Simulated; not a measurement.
Variants of one calculation on Ir (Fm-3m, 1 atom in the cell)

```yaml
crystal:
  lattice:
    - [0.00000, 1.95587, 1.95587]
    - [1.95587, 0.00000, 1.95587]
    - [1.95587, 1.95587, 0.00000]
  atoms:
    - { symbol: Ir, position: [0.00000, 0.00000, 0.00000] }
```

Base run A: PBE, PAW files, self-consistent single point.

Its settings: basis.ecutwfc = 420 eV; kpoints.mp_grid.grid = 19 19 19; hamiltonian.xc = pbe; hamiltonian.pseudopotentials = {kind: paw} (the program's default PAW files); scf.occupations.method = cold; scf.occupations.width = 0.136 eV.

The starting cell comes from a database of computed structures (which also holds hypothetical and non-ambient phases and stackings), without a prior relaxation at this level. Its lattice was rescaled by a random factor within 2.5 % of one. Spin polarisation is off. In the base run, with a pressure of about -10 GPa the cell is away from its equilibrium volume at this level. The program's pressure includes its estimate of the finite-basis (Pulay) stress.

ΔF is the free energy per atom less that of run A. Run B describes the same crystal as run A, so its ΔF is numerical, not physical: its k-mesh is not equivalent to that of run A. It is larger than the shifts of runs C and D, which hold for this mesh only. 

| run | change | ΔF (meV/atom) | pressure (GPa) | k-points | valence electrons |
|---|---|---|---|---|---|
| A | base | 0.00 | -10.12 | 220 | 17 |
| B | 2 x 2 x 1 supercell, mesh divided and rounded up; kpoints.mp_grid.grid: 19 19 19 → 10 10 19 | -6.2 | -10.32 | 526 | 68 |
| C | scf.occupations.width: 0.136 eV → 0.3 eV | -4.4 | -10.05 | 220 | 17 |
| D | scf.occupations.method: cold → tetrahedron; scf.occupations.width: 0.136 eV → default | -4.2 | -10.30 | 220 | 17 |
| E | scf.mixing.algorithm: default (the program chose MSR1) → anderson; scf.mixing.beta: default → 0.1 | 0.00 | -10.12 | 220 | 17 |
| F | scf.mixing.preconditioner: default (the program chose none) → kerker; scf.mixing.q_tf: default → 1.5 | 0.00 | -10.12 | 220 | 17 |
| G | scf.mixing.algorithm: default (the program chose MSR1) → anderson | 0.00 | -10.12 | 220 | 17 |

Run D against A: The free energy falls by 4.2 meV/atom and the pressure goes from -10.12 to -10.30 GPa. With tetrahedron occupations in a metal, the program's stress need not agree with its energy, so this pressure is less certain than those with smearing.

Run C against A: The free energy drops by 4.4 meV/atom and the pressure hardly changes (-10.12 to -10.05 GPa).

Keys are those of the program.
